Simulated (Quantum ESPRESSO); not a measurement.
## A self-consistent single point of Si2Ni (Fm-3m, 3 atoms in the cell) with Quantum ESPRESSO

Level of theory: PBE, SSSP 1.1.2 efficiency (PBE) pseudopotentials (plane waves; Quantum ESPRESSO).

The input file:

```fortran
&CONTROL
   calculation = 'scf',
   prefix = 'si2ni',
   outdir = './work',
   pseudo_dir = './',
   tprnfor = .true.,
   tstress = .true.,
/
&SYSTEM
   ibrav = 0,
   nat = 3,
   ntyp = 2,
   ecutwfc = 50,
   ecutrho = 400,
   occupations = 'smearing',
   smearing = 'gauss',
   degauss = 0.0036749,
/
&ELECTRONS
   conv_thr = 1.0d-10,
   mixing_beta = 0.3,
/
ATOMIC_SPECIES
Si    28.0850  Si.pbe-n-rrkjus_psl.1.0.0.UPF
Ni    58.6934  ni_pbe_v1.4.uspp.F.UPF
CELL_PARAMETERS {angstrom}
   0.0000000000     2.7157780000     2.7157780000
   2.7157780000     0.0000000000     2.7157780000
   2.7157780000     2.7157780000     0.0000000000
ATOMIC_POSITIONS {bohr}
Si    2.5660383176    2.5660383176    2.5660383176
Si    7.6981149529    7.6981149529    7.6981149529
Ni    0.0000000000    0.0000000000    0.0000000000
K_POINTS {automatic}
11 11 11  0 0 0
```

Output, abridged:

```
     Message from routine setup:
     using ibrav=0 with symmetry is DISCOURAGED, use correct ibrav instead
     G-vector sticks info
     --------------------
     sticks:   dense  smooth     PW     G-vecs:    dense   smooth      PW
     Sum        1459     733    223                36613    12939    2229

     bravais-lattice index     =            0
     lattice parameter (alat)  =       7.2579  a.u.
     unit-cell volume          =     270.3394 (a.u.)^3
     number of atoms/cell      =            3
     number of atomic types    =            2
     number of electrons       =        26.00
     number of Kohn-Sham states=           17
     kinetic-energy cutoff     =      50.0000  Ry
     charge density cutoff     =     400.0000  Ry
     scf convergence threshold =      1.0E-10
     mixing beta               =       0.3000
     number of iterations used =            8  plain     mixing
     Exchange-correlation=  SLA  PW   PBX  PBC
                           (   1   4   3   4   0   0   0)

     crystal axes: (cart. coord. in units of alat)
               a(1) = (   0.000000   0.707107   0.707107 )
               a(2) = (   0.707107   0.000000   0.707107 )
               a(3) = (   0.707107   0.707107   0.000000 )

     reciprocal axes: (cart. coord. in units 2 pi/alat)
               b(1) = ( -0.707107  0.707107  0.707107 )
               b(2) = (  0.707107 -0.707107  0.707107 )
               b(3) = (  0.707107  0.707107 -0.707107 )

     ./Si.pbe-n-rrkjus_psl.1.0.0.UPF
     Pseudo is Ultrasoft + core correction, Zval =  4.0
     Using radial grid of 1141 points,  6 beta functions with:
     Q(r) pseudized with 0 coefficients

     ./ni_pbe_v1.4.uspp.F.UPF
     Pseudo is Ultrasoft + core correction, Zval = 18.0
     Using radial grid of  865 points,  6 beta functions with:
     Q(r) pseudized with 10 coefficients,  rinner =    0.980   0.980   0.980
                                                       0.980   0.980

     atomic species   valence    mass     pseudopotential
     Si                4.00    28.08500     Si( 1.00)
     Ni               18.00    58.69340     Ni( 1.00)

     48 Sym. Ops., with inversion, found

   Cartesian axes

     site n.     atom                  positions (alat units)
         1        Si     tau(   1) = (   0.3535534   0.3535534   0.3535534  )
         2        Si     tau(   2) = (   1.0606602   1.0606602   1.0606602  )
         3        Ni     tau(   3) = (   0.0000000   0.0000000   0.0000000  )

     number of k points=    56  Gaussian smearing, width (Ry)=  0.0037
                       cart. coord. in units 2pi/alat
        k(    1) = (   0.0000000   0.0000000   0.0000000), wk =   0.0015026
        k(    2) = (   0.0642824   0.0642824  -0.0642824), wk =   0.0120210
        k(    3) = (   0.1285649   0.1285649  -0.1285649), wk =   0.0120210
   [... 53 lines left out ...]

     Dense  grid:    36613 G-vectors     FFT dimensions: (  48,  48,  48)

     Smooth grid:    12939 G-vectors     FFT dimensions: (  36,  36,  36)

     Initial potential from superposition of free atoms

     starting charge      23.9989, renormalised to      26.0000

     Self-consistent Calculation

     iteration #  1     ecut=    50.00 Ry     beta= 0.30
     Davidson diagonalization with overlap
     ethr =  1.00E-02,  avg # of iterations =  6.4

     total energy              =    -349.19925930 Ry
     estimated scf accuracy    <      52.01080027 Ry

     iteration #  2     ecut=    50.00 Ry     beta= 0.30
     Davidson diagonalization with overlap
     ethr =  1.00E-02,  avg # of iterations =  3.1

     total energy              =    -366.13264729 Ry
     estimated scf accuracy    <      18.51532770 Ry

     iteration #  3     ecut=    50.00 Ry     beta= 0.30
     Davidson diagonalization with overlap
     ethr =  1.00E-02,  avg # of iterations =  2.0

     total energy              =    -366.27925460 Ry
     estimated scf accuracy    <       4.35798535 Ry

   [... 24 blocks of this kind left out ...]

     iteration # 28     ecut=    50.00 Ry     beta= 0.30
     Davidson diagonalization with overlap
     ethr =  1.41E-12,  avg # of iterations =  2.0

     total energy              =    -366.19421579 Ry
     estimated scf accuracy    <          1.6E-10 Ry

     iteration # 29     ecut=    50.00 Ry     beta= 0.30
     Davidson diagonalization with overlap
     ethr =  5.99E-13,  avg # of iterations =  1.0

     End of self-consistent calculation

          k = 0.0000 0.0000 0.0000 (  1639 PWs)   bands (ev):

   -91.6719 -52.0718 -52.0718 -52.0718  -0.8141   7.8127   7.8127   7.8127
     9.5016   9.5016  12.5063  14.6313  14.6313  14.6313  15.2207  15.2207
    15.2207

          k = 0.0643 0.0643-0.0643 (  1612 PWs)   bands (ev):

   -91.6719 -52.0719 -52.0719 -52.0719  -0.6927   7.5554   7.8515   7.8515
     9.4789   9.4789  12.3622  13.5899  14.0781  14.0781  15.7595  15.7595
    16.5177

   [... 54 blocks of this kind left out ...]

     the Fermi energy is    12.9255 ev

!    total energy              =    -366.19421579 Ry
     estimated scf accuracy    <          7.1E-12 Ry
     smearing contrib. (-TS)   =      -0.00011782 Ry
     internal energy E=F+TS    =    -366.19409797 Ry

     The total energy is F=E-TS. E is the sum of the following terms:
     one-electron contribution =    -292.11171462 Ry
     hartree contribution      =     158.89417962 Ry
     xc contribution           =     -48.05727543 Ry
     ewald contribution        =    -184.91928755 Ry

     convergence has been achieved in  29 iterations

     Forces acting on atoms (cartesian axes, Ry/au):

     atom    1 type  1   force =    -0.00000000   -0.00000000    0.00000000
   [... zero for the other atoms too ...]

     Total force =     0.000000     Total SCF correction =     0.000000

          total   stress  (Ry/bohr**3)                   (kbar)     P=       13.30
   0.00009043   0.00000000   0.00000000           13.30        0.00        0.00
   0.00000000   0.00009043   0.00000000            0.00       13.30        0.00
   0.00000000   0.00000000   0.00009043            0.00        0.00       13.30

   JOB DONE.
```

The run converged in 29 iterations.

The starting cell comes from a database of computed structures (which also holds hypothetical and non-ambient phases and stackings), without a prior relaxation at this level. Its lattice was rescaled by a random factor within 2.5 % of one. Spin polarisation is off.

Cost on one core of a shared machine: roughly 50 s.
